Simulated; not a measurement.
The parent structure is MgTe in the zinc blende structure (space group F-43m, No. 216; a = 6.3681 Å). Axes: x, y, z lie along the cube axes.

Structures relaxed with LDA/PAW, spin-orbit coupling left out.

Base:

Simulated powder pattern, Cu Kα1, λ = 1.54056 Å (kinematic, ideal powder, no thermal factors, no anomalous dispersion; the 10 strongest lines at most, above 2 %, up to 2θ = 90°):

```csv
2θ (°),I/Imax (%),hkl
24.19,100,(111)
28.00,31,(200)
40.01,55,(220)
47.30,48,(311)
49.54,8.4,(222)
57.87,9.1,(400)
63.64,20,(331)
65.50,11,(420)
72.68,18,(422)
77.88,15,(511)
```

After one change:

Simulated powder pattern, Cu Kα1, λ = 1.54056 Å (kinematic, ideal powder, no thermal factors, no anomalous dispersion; the 10 strongest lines at most, above 2 %, up to 2θ = 90°):

```json
[
 {"2θ (°)": "24.31", "I/Imax (%)": "100"},
 {"2θ (°)": "28.00", "I/Imax (%)": "21"},
 {"2θ (°)": "28.43", "I/Imax (%)": "10.0"},
 {"2θ (°)": "40.01", "I/Imax (%)": "19"},
 {"2θ (°)": "40.33", "I/Imax (%)": "36"},
 {"2θ (°)": "47.37", "I/Imax (%)": "32"},
 {"2θ (°)": "47.93", "I/Imax (%)": "16"},
 {"2θ (°)": "49.81", "I/Imax (%)": "8.4"},
 {"2θ (°)": "64.16", "I/Imax (%)": "13"},
 {"2θ (°)": "72.90", "I/Imax (%)": "12"}
]
```

**Question.** Name the change that was made.
A) uniaxial strain ε_zz = −1.50 %
B) uniaxial strain ε_zz = −2.00 %
C) uniaxial strain ε_zz = +2.50 %
D) uniaxial strain ε_zz = −3.00 %

**Answer.** A, uniaxial strain ε_zz = −1.50 %. Its volume per atom is 31.80 Å³ against 32.28 Å³, and its space group is I-4m2 (No. 119).

Whether these cells are dynamically stable was not tested.
